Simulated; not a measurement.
# Response to strain in Ga2O3

Take Ga$_{2}$O$_{3}$ (space group C2/m, No. 12) as the base.

```
CELL_PARAMETERS angstrom
      6.22762    -1.54173     0.00000
      6.22762     1.54173     0.00000
     -1.39233     0.00000     5.71032
ATOMIC_POSITIONS crystal
  Ga 0.08991 0.08991 0.79470
  Ga 0.91009 0.91009 0.20530
  Ga 0.65850 0.65850 0.31416
  Ga 0.34150 0.34150 0.68584
  O  0.16349 0.16349 0.10919
  O  0.83651 0.83651 0.89081
  O  0.17371 0.17371 0.56436
  O  0.82629 0.82629 0.43564
  O  0.49603 0.49603 0.25671
  O  0.50397 0.50397 0.74329
```

Cartesian axes are those of the cell as printed.

Strains are applied to the cell and any free atomic positions relax; under biaxial strain the out-of-plane vector relaxes too.

Method: DFT with PBE, PAW potentials and a 420 eV plane-wave cutoff, no spin-orbit coupling.

Notes on the quantities. in-plane stress: mean in-plane stress (compression positive).

```csv
variant,band gap,out-of-plane strain,in-plane stress
base,2.01 eV,–,–
"biaxial strain −4.81 %, plane normal [001], relaxed out of plane",2.35 eV,+3.61 %,+13.4 GPa
"biaxial strain −1.97 %, plane normal [001], relaxed out of plane",2.18 eV,+1.27 %,+6.2 GPa
"biaxial strain −1.11 %, plane normal [001], relaxed out of plane",2.11 eV,+0.69 %,+3.5 GPa
"biaxial strain +2.43 %, plane normal [001], relaxed out of plane",1.65 eV,-1.29 %,-7.5 GPa
"biaxial strain +3.75 %, plane normal [001], relaxed out of plane",1.42 eV,-1.90 %,-11.2 GPa
tensor shear ε_yz = +1.55 %,2.01 eV,–,–
```

No phonon test of stability was made.
